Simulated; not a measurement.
The reference is TiB$_{2}$ (space group P6/mmm, No. 191; relaxed with 0.1 eV smearing).

```yaml
crystal:
  lattice:
    - [3.03223, 0.00000, 0.00000]
    - [-1.51612, 2.62599, 0.00000]
    - [0.00000, 0.00000, 3.22374]
  atoms:
    - { symbol: Ti, position: [0.00000, 0.00000, 0.00000] }
    - { symbol: B, position: [0.33333, 0.66667, 0.50000] }
    - { symbol: B, position: [0.66667, 0.33333, 0.50000] }
```

Cartesian axes are those of the cell as printed.

All numbers come from PBE, no spin-orbit coupling, earlier PAW set.

For the base:

| Item | Result |
|---|---|
| Shortest interatomic distance | 1.751 Å |

Perturbation: the symmetric strain tensor [0.0099 -0.0049 0.0007; -0.0049 0.0044 -0.0038; 0.0007 -0.0038 -0.0010], atoms relaxed at fixed cell.

Q: How does this affect the shortest interatomic distance, stress and energy relative to the base?

A: The shortest interatomic distance rises by 0.008 Å, from 1.751 Å to 1.759 Å; the stress (xx, yy, zz, yz, xz, xy; compression positive) comes out as (-6.4, -3.3, -0.9, 1.9, -0.3, 2.8) GPa; the energy grows by 3.2 meV/atom.

Stability against distortions was not tested. The final runs are not spin-polarised.
